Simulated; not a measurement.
**A computed series for CuAu: response to strain**

Take CuAu (space group P4/mmm, No. 123; a = 2.8694 Å, c = 3.6452 Å; relaxed with 0.1 eV smearing) as the base. Axes: x, y, z lie along a, b, c of the conventional cell.

Strains are applied to the cell and any free atomic positions relax.

Method: PBE, PAW, cutoff 420 eV, without spin-orbit coupling.

Notes on the quantities. energy relative to the base: free energy F; pressure: mean of the normal stresses, compression positive.

```
case                            energy relative to the base  shortest interatomic distance  pressure
------------------------------  ---------------------------  -----------------------------  --------
base                                             0 meV/atom                        2.727 Å   0.0 GPa
uniaxial strain ε_xx = −3.00 %                +8.1 meV/atom                        2.705 Å   4.8 GPa
uniaxial strain ε_xx = −2.50 %                +5.5 meV/atom                        2.709 Å   3.9 GPa
uniaxial strain ε_xx = −2.00 %                +3.5 meV/atom                        2.712 Å   3.1 GPa
uniaxial strain ε_xx = −1.50 %                +1.9 meV/atom                        2.716 Å   2.3 GPa
uniaxial strain ε_xx = −1.00 %                +0.8 meV/atom                        2.720 Å   1.5 GPa
uniaxial strain ε_xx = +1.50 %                +1.6 meV/atom                        2.739 Å  -2.0 GPa
uniaxial strain ε_xx = +2.00 %                +2.9 meV/atom                        2.743 Å  -2.6 GPa
uniaxial strain ε_xx = +2.50 %                +4.4 meV/atom                        2.746 Å  -3.2 GPa
uniaxial strain ε_xx = +3.00 %                +6.2 meV/atom                        2.750 Å  -3.8 GPa
```

No phonon test of stability was made. The final runs are not spin-polarised.
